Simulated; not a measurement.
We consider SiO2 (C2/c, No. 15), described by r²SCAN (plane waves, PAW).

Settings: plane-wave cutoff 500 eV, 8×8×6 k mesh (along the axes of the cell as run), Fermi–Dirac smearing 0.05 eV, scalar-relativistic PAW data made under PBE.

Cell (relaxed at this level):

```
O2Si
1.0
    3.57414    -6.19891    -0.00066
    3.57414     6.19891    -0.00066
   -3.51938     0.00000     6.20726
Si O
8 16
Direct
  0.54075   0.82376   0.07253
  0.17624   0.45925   0.42747
  0.45925   0.17624   0.92747
  0.82376   0.54075   0.57253
  0.69210   0.87595   0.54103
  0.12405   0.30790   0.95897
  0.30790   0.12405   0.45897
  0.87595   0.69210   0.04103
  0.50000   0.00000   0.00000
  0.00000   0.50000   0.50000
  0.86600   0.13400   0.75000
  0.13400   0.86600   0.25000
  0.29793   0.55028   0.93964
  0.44972   0.70207   0.56036
  0.70207   0.44972   0.06036
  0.55028   0.29793   0.43964
  0.61977   0.91245   0.32798
  0.08755   0.38023   0.17202
  0.38023   0.08755   0.67202
  0.91245   0.61977   0.82798
  0.17104   0.24760   0.47729
  0.75240   0.82896   0.02271
  0.82896   0.75240   0.52271
  0.24760   0.17104   0.97729
```

What does this level give for the band gap?


- band gap = 6.53 eV (on the SCF k mesh)

Note: the relaxation could not lower the start's symmetry, so the cell can be a saddle point above a distorted one.

The program is a first-principles code.
